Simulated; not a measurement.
Structure of amorphous carbon (C96) (periodic cell):

```
CELL_PARAMETERS angstrom
     10.09631    -0.09066     0.20437
     -0.09070    10.08148    -0.11219
      0.20324    -0.11112     9.94852
ATOMIC_POSITIONS crystal
  C  0.97940 0.89104 0.58154
  C  0.20673 0.70903 0.42787
  C  0.08058 0.14654 0.20784
  C  0.24419 0.49671 0.32033
  C  0.97868 0.45695 0.33508
  C  0.13572 0.40621 0.80752
  C  0.49975 0.96052 0.63175
  C  0.79156 0.60985 0.02073
  C  0.92139 0.67058 0.61427
  C  0.67984 0.68762 0.47993
  C  0.25737 0.41492 0.03849
  C  0.70844 0.01333 0.74716
  C  0.98339 0.66897 0.84142
  C  0.82984 0.09236 0.75272
  C  0.19570 0.36715 0.32622
  C  0.48558 0.27017 0.43943
  C  0.40477 0.26027 0.34913
  C  0.99149 0.25246 0.62534
  C  0.04376 0.27246 0.98543
  C  0.81520 0.58750 0.64757
  C  0.38355 0.59965 0.53946
  C  0.81351 0.10855 0.99611
  C  0.64425 0.53770 0.79102
  C  0.52653 0.25553 0.68719
  C  0.36306 0.53261 0.77998
  C  0.22228 0.14297 0.23384
  C  0.92174 0.12360 0.64677
  C  0.47314 0.24953 0.81021
  C  0.42263 0.98856 0.26131
  C  0.88501 0.78769 0.55314
  C  0.77863 0.32650 0.34336
  C  0.06071 0.35166 0.37706
  C  0.76502 0.80458 0.49018
  C  0.79511 0.20807 0.31818
  C  0.88142 0.13461 0.11023
  C  0.58509 0.55149 0.66574
  C  0.15950 0.60541 0.33986
  C  0.28071 0.25441 0.29307
  C  0.02495 0.24422 0.47578
  C  0.69520 0.03067 0.99929
  C  0.85232 0.61639 0.14487
  C  0.78283 0.55853 0.78248
  C  0.64772 0.57396 0.02480
  C  0.63435 0.96910 0.37131
  C  0.97241 0.25017 0.87042
  C  0.43098 0.94315 0.75994
  C  0.16841 0.60538 0.66154
  C  0.49124 0.96806 0.37921
  C  0.49346 0.97898 0.13393
  C  0.70647 0.00206 0.24951
  C  0.57319 0.57303 0.14696
  C  0.64274 0.58731 0.26455
  C  0.86671 0.15557 0.87234
  C  0.98694 0.81095 0.22084
  C  0.70244 0.93723 0.49261
  C  0.25084 0.63937 0.54984
  C  0.49917 0.95821 0.88340
  C  0.27856 0.01321 0.25425
  C  0.21845 0.89380 0.65318
  C  0.28987 0.90821 0.52489
  C  0.42845 0.53579 0.91034
  C  0.04339 0.69017 0.69805
  C  0.63589 0.99914 0.87642
  C  0.15742 0.35855 0.94593
  C  0.99193 0.05882 0.29792
  C  0.44497 0.56318 0.66017
  C  0.52947 0.26871 0.56282
  C  0.43633 0.95808 0.00940
  C  0.95872 0.03112 0.54620
  C  0.29242 0.29441 0.98603
  C  0.58300 0.63431 0.38443
  C  0.38138 0.54077 0.29440
  C  0.08043 0.84074 0.65553
  C  0.69567 0.59431 0.57851
  C  0.29668 0.91347 0.76151
  C  0.83722 0.45335 0.32705
  C  0.86201 0.61713 0.88625
  C  0.57100 0.55087 0.91089
  C  0.03091 0.31767 0.75043
  C  0.63553 0.99987 0.12853
  C  0.96704 0.67733 0.21144
  C  0.01029 0.19600 0.10221
  C  0.39842 0.24928 0.91306
  C  0.77894 0.55379 0.25441
  C  0.42475 0.94888 0.51239
  C  0.43481 0.54405 0.15893
  C  0.64308 0.97517 0.62517
  C  0.44873 0.59847 0.40564
  C  0.00859 0.10925 0.43704
  C  0.22829 0.83924 0.40878
  C  0.21984 0.51142 0.75456
  C  0.36428 0.51545 0.03842
  C  0.83873 0.08650 0.24801
  C  0.03169 0.58398 0.29762
  C  0.19065 0.91625 0.29505
  C  0.04660 0.91880 0.26866
```

Level of theory: PBE, scalar-relativistic without spin-orbit coupling (plane waves to 420 eV, PAW). Neutral PBE cell, which sets geometry, pressure and energy: sampling: a 2×2×2 Γ-centred mesh; Fermi-Dirac width 0.01 eV; collinear spin, started from moments on atoms. In the spin-polarised cell the level spacing at the Fermi energy can part levels of unlike spin.

A CHGNet melt-quench gave the starting glass, which DFT then relaxed. The hot cell started wider than the set density and was brought back towards it in steps. It is the lowest in DFT energy of 2 quenches. It is a model cell: composition and starting density were chosen by hand, and all elements were melted together. No dispersion term was used. A short ab initio anneal came between quench and relaxation. Its density started from a set value of 1.89 and ended at 1.89 g/cm³. The quench (nominally 410 K/ps over its main leg) was far faster than any real one, so the model tends to hold more defects than a real film. Values belong to this one cell and scatter from quench to quench. The volume was held where the preparation left it and the shape relaxed.

Q: Give the pressure, the energy against reference phases and the spacing of the highest filled and lowest empty levels.

A: 
| Property | Value |
|---|---|
| Pressure on a 2×2×2 Γ-centred mesh | 0.55 GPa |
| Largest force and stress component on that mesh (the relaxation ran on one k-point at (1/4, 1/4, 1/4)) | 0.33 eV/Å and 0.7 GPa |
| Energy relative to graphite (lowest mix at this level among the phases computed, not always the ambient ones) | 0.640 eV/atom |
| Level spacing at the Fermi energy on a 2×2×2 Γ-centred mesh (PBE) | within the smearing (under twice its width) |
| Net moment | 1.50 μB (unpaired spins of both signs, a broken-symmetry state) |

The levels at the Fermi energy are partly filled. A closed spacing in one fast-quenched cell at PBE doesn't show the material to be a metal.

Bonds are counted up to C-C 1.76 Å.

A PBE run started with 1 μB on atoms that lack a bond or may hold spare charge kept moments and lay lower, so the cell was relaxed again with them.
